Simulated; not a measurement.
```xyz
48
Lattice="5.4150 5.3021 5.3353 -5.4179 5.2308 -5.2615 -5.4229 5.3051 5.3403" Properties=species:S:1:pos:R:3 pbc="T T T"
Y     -5.3642     6.8823     1.2610
Hf     0.2617     1.3558     1.3408
Hf    -0.0069     6.7624     1.3200
Y      0.2323     6.8008     6.5193
Hf    -0.1420     9.0239     3.8113
Y     -5.5181    14.3723     4.1021
Y     -5.6586     9.0316     3.9803
Hf    -5.4685     9.1109    -1.4166
Y     -2.9278     6.8307     3.9587
Hf    -2.7823     6.7200    -1.3327
Hf     2.5620     6.7143     4.0587
Y     -2.7806    12.0742     3.8250
Hf    -2.6005     9.1948     1.2887
Y     -2.5841     9.0199     6.6479
Y     -8.1974     9.1252     1.2675
Hf    -2.4282     3.7706     1.2095
F     -3.4764     5.5698     1.9955
O     -3.5645     5.5807    -2.9304
F      1.9964     5.6383     2.0929
O     -3.5298    10.7815     2.1117
F     -1.8790    10.3539     4.9104
O      3.4268     4.9951     4.7803
O     -2.0099     5.0084    -0.4799
F     -1.8277     5.0602     4.6963
O     -4.4834     5.4884     5.0815
F     -4.7804     5.5106    -0.5455
O      0.7865     5.6072     4.5647
F     -4.6558    10.7813     4.9714
O     -0.8368    10.2833     2.2660
F     -0.7452    10.2491     7.4300
F     -6.2605    10.1802     2.0449
O     -0.7628     5.0132     2.0903
O     -1.4377     7.8449     2.5621
O     -6.8382    12.8782     2.7468
O     -7.0091     7.6609     2.6833
O     -6.6913     7.7976    -2.7620
O     -4.0987     8.0649     5.3831
O     -3.9002     8.0643    -0.0689
O      1.5106     8.1971     5.1657
O     -4.0748    13.1492     5.3645
O     -1.2381     7.9182     5.1684
O     -1.3198     7.6551     0.0613
O     -1.3763     2.3272     0.0182
O     -6.6291     7.9515    -0.1367
O     -4.1287     8.1358     2.5847
O      1.2804     2.7998     2.6786
O      1.1172     7.9340     2.6507
O      1.4602     8.2987     7.8210
```

The mixing enthalpy is taken against the end members in the polar orthorhombic (Pca2_1) type (which need not be the stable form of every end member), relaxed in the same cell and mesh.

Computed with PBE (plane waves to 420 eV, PAW). Spin–orbit coupling is left out; PBE gaps are too small against experiment. Its k-point mesh 3×3×3, Fermi–Dirac width 0.01 eV.

Question: Give the composition and order of this alloy cell, and its volume, bond lengths, mixing enthalpy and gap.

Answer: A 48-atom cell of (Hf,Y)(O,F)O started in the polar orthorhombic (Pca2_1) structure, site fractions Hf 0.500, Y 0.500, O 0.500, F 0.500, short-range order 0.00 among the nearest mixed sites of the first mixed sublattice (0 is random, a negative value favours unlike neighbours), space group P1 at the end.
| Item | Result |
|---|---|
| volume per atom | 12.61 Å³ |
| Hf–O bonds (within 1.22 times the sum of covalent radii) | 2.161 Å on average, from 2.015 to 2.357 (48) |
| O–Y bonds (within 1.22 times the sum of covalent radii) | 2.323 Å on average, from 2.167 to 3.069 (42) |
| F–Y bonds (within 1.22 times the sum of covalent radii) | 2.323 Å on average, from 2.211 to 2.550 (16) |
| F–Hf bonds (within 1.22 times the sum of covalent radii) | 2.327 Å on average, from 2.182 to 2.465 (8) |
| mixing enthalpy per site of the first mixed sublattice | 127 meV |
| departure of the mean lattice parameter from Vegard's line | -0.2 % |
| PBE gap over the mesh and listed points off it | 4.54 eV |
